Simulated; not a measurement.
Consider PbZrO3 in the cubic perovskite structure (space group Pm-3m, No. 221; a = 4.1413 Å; a cell from a computed database, its experimental status unchecked).

Perturbation: every lattice vector is shortened by 5.13 %, atoms relaxed at fixed cell.

Levels (PAW): PBEsol (420 eV, no spin-orbit coupling); r2SCAN (500 eV, no spin-orbit coupling); HSE06 (420 eV, no spin-orbit coupling).

At the geometry relaxed with PBEsol, these levels gave the following band gaps, in shuffled order: (a) 3.42 eV, (b) 2.91 eV, (c) 2.35 eV.

Problem. Match each gap to its level.

Solution. (a) HSE06; (b) r2SCAN; (c) PBEsol.

Single points use the geometry relaxed with PBEsol. HSE06 was sampled on its mesh, a few special points and the semilocal edge points, so its gap is an upper bound. Spin-orbit coupling, missing from the scalar runs, can matter with Pb. The cells carry an imposed strain or load. Whether these cells are dynamically stable was not tested. Many cubic perovskites are stable only at high temperature; tilts and polar distortions were not tested.
